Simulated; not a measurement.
# Si, pressure series

Consider Si (space group Ia-3, No. 206).

Space group Ia-3 (No. 206); a = b = c = 6.6583 Å, α = β = γ = 90.00°

| atom | site | symmetry | x | y | z |
|---|---|---|---|---|---|
| Si | 16c | .3. | 0.1015 | 0.1015 | 0.1015 |
(The calculation used a cell of 8 atoms; values per cell refer to that cell.)

Cell and atoms are relaxed at each pressure.

The values are results of PBE, no spin-orbit coupling, earlier PAW set, not measurements.

Notes on the quantities. enthalpy: H = E + PV relative to the base's energy.

| change | density | enthalpy |
|---|---|---|
| base | 2.53 g/cm³ | – |
| pressure −2 GPa | 2.47 g/cm³ | -0.23 eV/atom |
| pressure −1 GPa | 2.50 g/cm³ | -0.12 eV/atom |
| pressure 0.3 GPa | 2.54 g/cm³ | +0.03 eV/atom |
| pressure 0.7 GPa | 2.55 g/cm³ | +0.08 eV/atom |
| pressure 1.5 GPa | [?] | +0.17 eV/atom |
| pressure 3 GPa | 2.61 g/cm³ | +0.34 eV/atom |
| pressure 5 GPa | 2.67 g/cm³ | +0.56 eV/atom |
| pressure 7.5 GPa | 2.73 g/cm³ | +0.83 eV/atom |
| pressure 10 GPa | 2.78 g/cm³ | +1.09 eV/atom |

Q: Some entries are withheld; estimate them.

A: 
- pressure 1.5 GPa, density: 2.57 g/cm³

Load acts through the strain it causes; cell and atoms are relaxed under it. No phonon test of stability was made. Competing high-pressure phases were not computed. This is not the structure that Si has at room temperature and ambient pressure.
